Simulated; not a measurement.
Start of a relaxation of NiGe (0 0 1) on Si0.875Ge0.125, ordered (0 0 1), Al on 2 of 4 substrate sites at each interface (film strained to the substrate, started from cuts of the bulks and a machine-learned relaxation; slabs Ge4Si36Al4 and Ni18Ge24, which can lie off the formulas), prepared with a machine-learned potential:

```yaml
crystal:
  lattice:
    - [5.50034, 0.00000, -0.02270]
    - [5.50034, 11.00068, -0.06496]
    - [-0.12572, 3.54828, 25.65157]
  atoms:
    - { symbol: Ge, position: [0.05705, 0.92063, 0.17778] }
    - { symbol: Ge, position: [0.56516, 0.42277, 0.17926] }
    - { symbol: Si, position: [0.31636, 0.17013, 0.17851] }
    - { symbol: Si, position: [0.81221, 0.67303, 0.17865] }
    - { symbol: Al, position: [0.58612, 0.10978, 0.01731] }
    - { symbol: Al, position: [0.07081, 0.61442, 0.01257] }
    - { symbol: Si, position: [0.92705, 0.33996, 0.02134] }
    - { symbol: Si, position: [0.38530, 0.83745, 0.01107] }
    - { symbol: Si, position: [0.50822, 0.94778, 0.06859] }
    - { symbol: Si, position: [0.03289, 0.45613, 0.07427] }
    - { symbol: Si, position: [0.78376, 0.20641, 0.07153] }
    - { symbol: Si, position: [0.27803, 0.70487, 0.06933] }
    - { symbol: Si, position: [0.17191, 0.06186, 0.12399] }
    - { symbol: Si, position: [0.66917, 0.56678, 0.12465] }
    - { symbol: Si, position: [0.42602, 0.31123, 0.12512] }
    - { symbol: Si, position: [0.91151, 0.81158, 0.12171] }
    - { symbol: Ge, position: [0.13514, 0.85652, 0.39348] }
    - { symbol: Ge, position: [0.64555, 0.35478, 0.39309] }
    - { symbol: Si, position: [0.38951, 0.10567, 0.39342] }
    - { symbol: Si, position: [0.88852, 0.60602, 0.39299] }
    - { symbol: Si, position: [0.70307, 0.03074, 0.23298] }
    - { symbol: Si, position: [0.20292, 0.53251, 0.23300] }
    - { symbol: Si, position: [0.96511, 0.27803, 0.23300] }
    - { symbol: Si, position: [0.45821, 0.77941, 0.23257] }
    - { symbol: Si, position: [0.59841, 0.88892, 0.28589] }
    - { symbol: Si, position: [0.10310, 0.38877, 0.28596] }
    - { symbol: Si, position: [0.85205, 0.13862, 0.28591] }
    - { symbol: Si, position: [0.35024, 0.63923, 0.28593] }
    - { symbol: Si, position: [0.24563, 0.99885, 0.33924] }
    - { symbol: Si, position: [0.74756, 0.49926, 0.33875] }
    - { symbol: Si, position: [0.49612, 0.24555, 0.33900] }
    - { symbol: Si, position: [0.99135, 0.74672, 0.33882] }
    - { symbol: Si, position: [0.77508, 0.96393, 0.44846] }
    - { symbol: Si, position: [0.28489, 0.46619, 0.44648] }
    - { symbol: Si, position: [0.04519, 0.21373, 0.44867] }
    - { symbol: Si, position: [0.53236, 0.71226, 0.44744] }
    - { symbol: Si, position: [0.68354, 0.81606, 0.50176] }
    - { symbol: Si, position: [0.18284, 0.32741, 0.50075] }
    - { symbol: Si, position: [0.92323, 0.07380, 0.49905] }
    - { symbol: Si, position: [0.42140, 0.57301, 0.50162] }
    - { symbol: Al, position: [0.29211, 0.91342, 0.55993] }
    - { symbol: Al, position: [0.86462, 0.49185, 0.55123] }
    - { symbol: Si, position: [0.58114, 0.18743, 0.55167] }
    - { symbol: Si, position: [0.05284, 0.65055, 0.55522] }
    - { symbol: Ni, position: [0.35271, 0.32338, 0.68007] }
    - { symbol: Ni, position: [0.06104, 0.65875, 0.64625] }
    - { symbol: Ni, position: [0.70848, 0.99042, 0.68029] }
    - { symbol: Ni, position: [0.84256, 0.33320, 0.71473] }
    - { symbol: Ni, position: [0.48950, 0.66811, 0.68990] }
    - { symbol: Ni, position: [0.18783, 0.00639, 0.66493] }
    - { symbol: Ge, position: [0.55570, 0.27186, 0.76711] }
    - { symbol: Ge, position: [0.18634, 0.65473, 0.74973] }
    - { symbol: Ge, position: [0.01666, 0.96355, 0.74995] }
    - { symbol: Ge, position: [0.97100, 0.50888, 0.70779] }
    - { symbol: Ge, position: [0.58683, 0.83104, 0.71172] }
    - { symbol: Ge, position: [0.31188, 0.13930, 0.71527] }
    - { symbol: Ge, position: [0.47654, 0.48118, 0.65452] }
    - { symbol: Ge, position: [0.07727, 0.84646, 0.63902] }
    - { symbol: Ge, position: [0.75246, 0.18648, 0.64026] }
    - { symbol: Ge, position: [0.99960, 0.32761, 0.62756] }
    - { symbol: Ge, position: [0.63662, 0.68743, 0.60778] }
    - { symbol: Ge, position: [0.46810, 0.03952, 0.59985] }
    - { symbol: Ni, position: [0.41371, 0.26421, 0.86417] }
    - { symbol: Ni, position: [0.11921, 0.58639, 0.91410] }
    - { symbol: Ni, position: [0.75666, 0.92061, 0.88919] }
    - { symbol: Ni, position: [0.21431, 0.46289, 0.79207] }
    - { symbol: Ni, position: [0.85860, 0.82238, 0.79146] }
    - { symbol: Ni, position: [0.61088, 0.06917, 0.79697] }
    - { symbol: Ni, position: [0.66255, 0.52040, 0.77515] }
    - { symbol: Ni, position: [0.40962, 0.76529, 0.78590] }
    - { symbol: Ni, position: [0.04626, 0.13193, 0.78430] }
    - { symbol: Ni, position: [0.92857, 0.25610, 0.88930] }
    - { symbol: Ni, position: [0.61510, 0.59962, 0.90198] }
    - { symbol: Ni, position: [0.26964, 0.92000, 0.91784] }
    - { symbol: Ge, position: [0.58745, 0.27966, 0.94783] }
    - { symbol: Ge, position: [0.51414, 0.49967, 0.97418] }
    - { symbol: Ge, position: [0.91996, 0.93801, 0.97197] }
    - { symbol: Ge, position: [0.04450, 0.40015, 0.92665] }
    - { symbol: Ge, position: [0.70641, 0.75042, 0.93961] }
    - { symbol: Ge, position: [0.36491, 0.09837, 0.92257] }
    - { symbol: Ge, position: [0.51391, 0.45957, 0.85717] }
    - { symbol: Ge, position: [0.18475, 0.76372, 0.86841] }
    - { symbol: Ge, position: [0.88283, 0.08469, 0.86481] }
    - { symbol: Ge, position: [0.01678, 0.32279, 0.80636] }
    - { symbol: Ge, position: [0.84830, 0.62675, 0.82846] }
    - { symbol: Ge, position: [0.41862, 0.93645, 0.82605] }
```

The numbers are results of PBE (plane waves to 420 eV, PAW), not measurements. Spin–orbit coupling is left out; the runs are not spin-polarised. Its k-point mesh 5×3×1, Fermi–Dirac width 0.05 eV.

Held fixed: cell quantities a, b, gamma; free forces relaxed under 0.04 eV/Å.

**Question.** What does it relax into, and how much energy is released?

**Answer.** The energy falls by 1.943 eV, and the end has space group P1.

```yaml
crystal:
  lattice:
    - [5.50039, 0.00033, 0.00224]
    - [5.50000, 10.99823, -0.24895]
    - [-0.01062, 3.05892, 25.31143]
  atoms:
    - { symbol: Ge, position: [0.05469, 0.92815, 0.17915] }
    - { symbol: Ge, position: [0.56014, 0.43018, 0.18094] }
    - { symbol: Si, position: [0.31425, 0.17819, 0.17619] }
    - { symbol: Si, position: [0.80882, 0.67836, 0.17734] }
    - { symbol: Al, position: [0.49497, 0.13643, 0.01922] }
    - { symbol: Al, position: [0.08570, 0.60620, 0.01235] }
    - { symbol: Si, position: [0.00338, 0.31321, 0.02097] }
    - { symbol: Si, position: [0.41491, 0.83353, 0.01225] }
    - { symbol: Si, position: [0.53423, 0.94652, 0.06908] }
    - { symbol: Si, position: [0.03807, 0.45310, 0.07324] }
    - { symbol: Si, position: [0.79148, 0.20426, 0.06895] }
    - { symbol: Si, position: [0.28653, 0.70453, 0.06712] }
    - { symbol: Si, position: [0.17193, 0.06383, 0.12299] }
    - { symbol: Si, position: [0.66755, 0.56689, 0.12371] }
    - { symbol: Si, position: [0.43236, 0.31735, 0.12421] }
    - { symbol: Si, position: [0.92473, 0.81351, 0.12248] }
    - { symbol: Ge, position: [0.10720, 0.88015, 0.39672] }
    - { symbol: Ge, position: [0.61191, 0.38042, 0.39800] }
    - { symbol: Si, position: [0.36162, 0.12863, 0.39207] }
    - { symbol: Si, position: [0.85251, 0.63065, 0.39376] }
    - { symbol: Si, position: [0.68717, 0.04406, 0.23334] }
    - { symbol: Si, position: [0.18671, 0.54402, 0.23388] }
    - { symbol: Si, position: [0.96037, 0.28890, 0.23275] }
    - { symbol: Si, position: [0.45241, 0.78910, 0.23274] }
    - { symbol: Si, position: [0.58301, 0.90375, 0.28664] }
    - { symbol: Si, position: [0.08691, 0.40342, 0.28755] }
    - { symbol: Si, position: [0.83518, 0.15528, 0.28593] }
    - { symbol: Si, position: [0.33186, 0.65480, 0.28679] }
    - { symbol: Si, position: [0.21906, 0.01735, 0.33957] }
    - { symbol: Si, position: [0.71926, 0.51743, 0.34016] }
    - { symbol: Si, position: [0.47671, 0.26711, 0.34074] }
    - { symbol: Si, position: [0.96951, 0.76683, 0.34070] }
    - { symbol: Si, position: [0.72999, 0.99569, 0.44977] }
    - { symbol: Si, position: [0.22756, 0.49886, 0.45053] }
    - { symbol: Si, position: [0.02033, 0.23667, 0.44931] }
    - { symbol: Si, position: [0.50579, 0.74069, 0.45094] }
    - { symbol: Si, position: [0.63739, 0.85358, 0.50640] }
    - { symbol: Si, position: [0.14200, 0.35360, 0.50441] }
    - { symbol: Si, position: [0.88542, 0.10493, 0.50034] }
    - { symbol: Si, position: [0.36963, 0.61173, 0.50423] }
    - { symbol: Al, position: [0.23773, 0.95000, 0.56108] }
    - { symbol: Al, position: [0.70960, 0.42262, 0.55404] }
    - { symbol: Si, position: [0.57298, 0.24696, 0.55222] }
    - { symbol: Si, position: [0.02821, 0.72814, 0.56110] }
    - { symbol: Ni, position: [0.36403, 0.32667, 0.68865] }
    - { symbol: Ni, position: [0.02911, 0.65966, 0.65225] }
    - { symbol: Ni, position: [0.71614, 0.98073, 0.68214] }
    - { symbol: Ni, position: [0.86478, 0.30907, 0.71237] }
    - { symbol: Ni, position: [0.51824, 0.65692, 0.68144] }
    - { symbol: Ni, position: [0.20487, 0.99424, 0.66288] }
    - { symbol: Ge, position: [0.59944, 0.24050, 0.76963] }
    - { symbol: Ge, position: [0.20916, 0.64278, 0.74467] }
    - { symbol: Ge, position: [0.05513, 0.94807, 0.75074] }
    - { symbol: Ge, position: [0.95438, 0.49650, 0.70102] }
    - { symbol: Ge, position: [0.63098, 0.81160, 0.70579] }
    - { symbol: Ge, position: [0.32078, 0.12852, 0.71926] }
    - { symbol: Ge, position: [0.49649, 0.47517, 0.64805] }
    - { symbol: Ge, position: [0.11289, 0.83302, 0.63620] }
    - { symbol: Ge, position: [0.76206, 0.17449, 0.64820] }
    - { symbol: Ge, position: [0.10140, 0.29868, 0.62396] }
    - { symbol: Ge, position: [0.67999, 0.65177, 0.59365] }
    - { symbol: Ge, position: [0.44361, 0.07554, 0.60195] }
    - { symbol: Ni, position: [0.42369, 0.24963, 0.86091] }
    - { symbol: Ni, position: [0.13455, 0.56510, 0.91032] }
    - { symbol: Ni, position: [0.77266, 0.90228, 0.89188] }
    - { symbol: Ni, position: [0.24637, 0.44145, 0.77961] }
    - { symbol: Ni, position: [0.87759, 0.80902, 0.78946] }
    - { symbol: Ni, position: [0.63970, 0.04511, 0.79751] }
    - { symbol: Ni, position: [0.67081, 0.51410, 0.77579] }
    - { symbol: Ni, position: [0.43635, 0.75008, 0.78386] }
    - { symbol: Ni, position: [0.07024, 0.11786, 0.79364] }
    - { symbol: Ni, position: [0.95828, 0.23248, 0.88467] }
    - { symbol: Ni, position: [0.61949, 0.57868, 0.89111] }
    - { symbol: Ni, position: [0.28874, 0.89870, 0.92086] }
    - { symbol: Ge, position: [0.63892, 0.25991, 0.94912] }
    - { symbol: Ge, position: [0.53810, 0.48276, 0.97104] }
    - { symbol: Ge, position: [0.91869, 0.90906, 0.97954] }
    - { symbol: Ge, position: [0.05294, 0.38484, 0.92495] }
    - { symbol: Ge, position: [0.72105, 0.72625, 0.93843] }
    - { symbol: Ge, position: [0.38715, 0.08367, 0.92524] }
    - { symbol: Ge, position: [0.51860, 0.43080, 0.85399] }
    - { symbol: Ge, position: [0.19513, 0.74746, 0.86753] }
    - { symbol: Ge, position: [0.88901, 0.06243, 0.87219] }
    - { symbol: Ge, position: [0.02080, 0.31879, 0.80366] }
    - { symbol: Ge, position: [0.89230, 0.61122, 0.82259] }
    - { symbol: Ge, position: [0.43563, 0.91638, 0.82858] }
```
